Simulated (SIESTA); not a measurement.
# Predicting one run from its neighbours: the energy of slabs against their depth, a (110) slab of AlN (cut from a parent of space group no. 216; 12 atoms in the cell)

```xyz
12
Lattice="4.4019 0.0000 0.0000 0.0000 3.1126 0.0000 0.0000 0.0000 21.7815" Properties=species:S:1:pos:R:3 pbc="T T T"
Al     0.0000     2.3345     8.5563
Al     2.2010     0.7782     7.0000
Al     0.0000     2.3345    11.6689
Al     2.2010     0.7782    10.1126
Al     0.0000     2.3345    14.7815
Al     2.2010     0.7782    13.2252
N      1.1005     2.3345     7.0000
N      3.3014     0.7782     8.5563
N      1.1005     2.3345    10.1126
N      3.3014     0.7782    11.6689
N      1.1005     2.3345    13.2252
N      3.3014     0.7782    14.7815
```
(The smallest cell of the table.)

Computed with GGA PBEsol, numerical atomic orbitals DZP, PseudoDojo PBEsol standard norm-conserving potentials (rewritten from UPF to PSML) (SIESTA 5.4.2).

Base settings: XC.functional = GGA; XC.authors = PBEsol; potentials = PseudoDojo PBEsol standard; PAO.BasisSize = DZP; PAO.EnergyShift = 0.01 Ry; MeshCutoff = 300 Ry; kgrid.MonkhorstPack = 3 4 1; OccupationFunction = FD; ElectronicTemperature = 580.23 K; MaxSCFIterations = 150.

The starting cell has typed, rounded lattice constants, without a prior relaxation at this level. The slab is cut from that crystal, and its faces are unrelaxed. Its lattice was rescaled by up to half a per cent. Spin polarisation is off, though cut faces can carry moments; a gap of a slab can lie between surface states. Values carry the incompleteness of an atom-centred basis. Forces in the cell shown exceed 1 eV/Å.

Deep slabs follow E = 2Aγ + N·e, so a straight line through E against N gives the surface energy without a separate bulk run; a round N·e is taken off to keep the numbers short. The area A is 13.701 Å².

| atoms N | E − N·(-173.264 eV) (eV) |
|---|---|
| 12 | 3.3301 |
| 16 | ? |
| 20 | 1.9930 |
| 24 | 1.3233 |
| 32 | -0.0159 |

Task: Fit the line to the 4 rows given and predict the withheld one.

Result: Means: x̄ = 22.000, ȳ = 1.6576. Σ(x − x̄)(y − ȳ) = -34.80 and Σ(x − x̄)² = 208.0, so b = -0.1673 and a = ȳ − b·x̄ = 5.3382; γ = a/2A = 3.121 J/m² (unrelaxed) and e = -173.4313 eV per atom. The largest residual of the fitted rows is 0.00080. At x = 16 the line gives 2.6614 eV. The run gave 2.6627 eV, a miss of 0.0013 eV. The table is a window of a longer ladder. The rows were chosen because the form fits them, the withheld one included, so this shows the method and is no test of the form.

Left out of this page: 1 run of the series outside the window shown, repeating another row's setting, or not comparable.
